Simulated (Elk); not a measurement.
# Several settings converged on CuF (F-43m, 2 atoms in the cell)

```yaml
crystal:
  lattice:
    - [0.00000, 2.41604, 2.41604]
    - [2.41604, 0.00000, 2.41604]
    - [2.41604, 2.41604, 0.00000]
  atoms:
    - { symbol: Cu, position: [0.00000, 0.00000, 0.00000] }
    - { symbol: F, position: [0.25000, 0.25000, 0.25000] }
```

Base method: PBEsol, all-electron FP-LAPW, Elk's shipped species files, LAPW+lo basis (Elk).

Base settings: xctype = 22; rgkmax = 8; swidth = 0.00367493 Ha; ngridk = 6 6 6; gmaxvr = 14 1/bohr; nxoapwlo = 1; rmtscf = 0.84; maxscl = 100.

**The k-point mesh**

The second cell is the first with its lattice scaled by 0.98.

Only quantities that move along the ladder and can be compared are tabulated.

```csv
ngridk,free energy less the last step's (meV/atom),energy of the compressed cell less the first (meV/atom)
2 2 2,-44.54,-4.99
4 4 4,17.46,-2.06
6 6 6,-4.32,-3.73
7 7 7,-1.42,-4.15
8 8 8,0.00,-2.74
```

Coarsest ngridk that holds the free energy within 5 meV/atom of the last step, with all finer ones: 6 6 6; the step before is off by 17 meV/atom.

Coarsest ngridk that holds the energy of the compressed cell less the first within 2 meV/atom: not settled: the last two steps still differ by 1.4 meV/atom, over half the tolerance, so the ladder does not show it.

**The k-point mesh at a smearing width of 0.02 eV**

In this ladder: swidth = 0.000734986 Ha.

Only quantities that move along the ladder and can be compared are tabulated.

```csv
ngridk,free energy less the last step's (meV/atom)
4 4 4,13.16
5 5 5,10.35
6 6 6,0.01
9 9 9,0.77
11 11 11,0.00
```

Coarsest ngridk that holds the free energy within 2 meV/atom of the last step, with all finer ones: 6 6 6; the step before is off by 10 meV/atom.

**The k-point mesh at a smearing width of 0.3 eV**

In this ladder: swidth = 0.0110248 Ha.

Only quantities that move along the ladder and can be compared are tabulated.

```csv
ngridk,free energy less the last step's (meV/atom)
4 4 4,12.04
5 5 5,-4.28
6 6 6,-0.22
9 9 9,0.11
11 11 11,0.00
```

Coarsest ngridk that holds the free energy within 2 meV/atom of the last step, with all finer ones: 6 6 6; the step before is off by 4.3 meV/atom.

On the base run: the starting cell comes from a database of computed structures (which also holds hypothetical and non-ambient phases and stackings), without a prior relaxation at this level. Its lattice was rescaled by up to half a per cent. Spin polarisation is off, so a magnetic state, if there is one, cannot be reached. Values depend on the basis (sphere radii, cutoffs, local orbitals), which need not be converged. The run gives no clean gap (levels at the Fermi energy touch, overlap or are partly filled at this smearing), which alone does not show that the compound is a metal.
